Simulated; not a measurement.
The parent structure is GaAs in the wurtzite structure (space group P6_3mc, No. 186; a = 3.988 Å, c = 6.576 Å; a cell from a computed database, its experimental status unchecked).

Levels (PAW): PBEsol (420 eV, without spin-orbit coupling); r2SCAN (500 eV, without spin-orbit coupling); HSE06 (420 eV, spin-orbit coupling left out).

At the geometry relaxed with PBEsol, these levels gave the following band gaps, in shuffled order: (a) 1.39 eV, (b) 0.43 eV, (c) 1.00 eV.

### Question
Match each gap to its level.

### Answer
(a) HSE06; (b) PBEsol; (c) r2SCAN.

Single points use the geometry relaxed with PBEsol. No phonon test of stability was made. This is not the structure that GaAs has at room temperature and ambient pressure.
